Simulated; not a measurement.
Input for Al-slab alone, frozen as in the stack:

Input:
```yaml
crystal:
  lattice:
    - [3.024952339, 0.0, 0.0]
    - [-1.512476169, 2.61968557, 0.0]
    - [0.0, 0.0, 33.872]
  atoms:
    - { symbol: Al, position: [0.666666667, 0.333333333, 0.5211518] }
    - { symbol: Al, position: [0.333333333, 0.666666667, 0.586322022] }
    - { symbol: Al, position: [0.0, 0.0, 0.649853476] }
    - { symbol: Al, position: [0.666666667, 0.333333333, 0.715085746] }
  symmetry: { detect: true }
basis:
  ecutwfc: 420
  ecutrho_ratio: 4
  xc_grid: 2
kpoints:
  mp_grid: { grid: [18, 18, 1] }
hamiltonian:
  xc: pbe
  dispersion: d3bj
  pseudopotentials: { kind: paw }
scf:
  n_extra_bands: 12
  occupations: { method: fermi_dirac, width: 0.05 }
output:
  forces: true
  eigenvalues: true
efield:
  axis: 3
  dipole_correction: true
```

Level of theory: PBE+D3(BJ) (plane waves to 420 eV, PAW). Scalar-relativistic, without spin–orbit coupling. Its k-point mesh 18×18×1, Fermi–Dirac width 0.05 eV. A dipole correction is on.

What does the end of the output print (band table and long remarks left out, numbers rounded to eight decimals)?


```
SCF converged after 6 iterations
Free energy (F): -2149.964469 eV
Harris-Foulkes:  -2149.964469 eV  (|F-HF|=4.73e-8)
Internal energy: -2149.953911 eV  (E = F + TS)
E sigma→0 (E₀):  -2149.959190 eV
Entropy (-TS):   -0.010558 eV (-2.640 meV/atom)
Fermi energy:    -1.090943 eV
Dipole field:    D = 0.000028 V/Å  (p = 0.000041 e·Å, saw-weighted, corrected)
Work function:   Φ+ = 4.1083 eV   Φ− = 4.1092 eV
Levels:          The Fermi level and band energies are counted from a zero that moves with the ramp; work functions are not
--- Per-component energies (eV) ---
  E_band       = -61.159619
  E_kinetic    = 84.094547
  E_local      = -5082.632171  (includes V_loc(G=0)·N_el)
  E_nonlocal   = 41.878084
  E_hartree    = 2510.368805
  E_xc         = -155.258279
  E_vxc        = -110.890597  (∫ρ·V_xc dr)
  E_paw        = -1868.968814  (= ΣΔE_a)
  E_vpaw       = -14.349842  (= ΣTr[D̂ρ^β])
  E_aug_tail   = -0.000008  (compensation charges beyond the density's cutoff)
  E_efield     = 0.000000  (sawtooth field / dipole correction)
  E_vefield    = 0.000000  (∫n·V_field dr)
  E_ewald      = 2321.506742
  E_disp       = -0.942818  (pairwise vdW)
  E_smearing   = -0.010558  (= −TS)
  E_closure    = 0.000000  (closes the sum)
  Σ components = -2149.964469   (vs F -2149.964469, Δ=0.00e0)
--- Forces (eV/Å), atoms counted from 1 ---
  atom   1  Al    0.00000000    0.00000000    -0.07130785
  atom   2  Al     0.00000000     0.00000000    -0.01459459
  atom   3  Al     0.00000000     0.00000000     0.02132765
  atom   4  Al     0.00000000     0.00000000     0.06457418
  max |Σ_I F_I| component: 6.16e-7 eV/Å
```

Cost: around 14 core-seconds (rough).
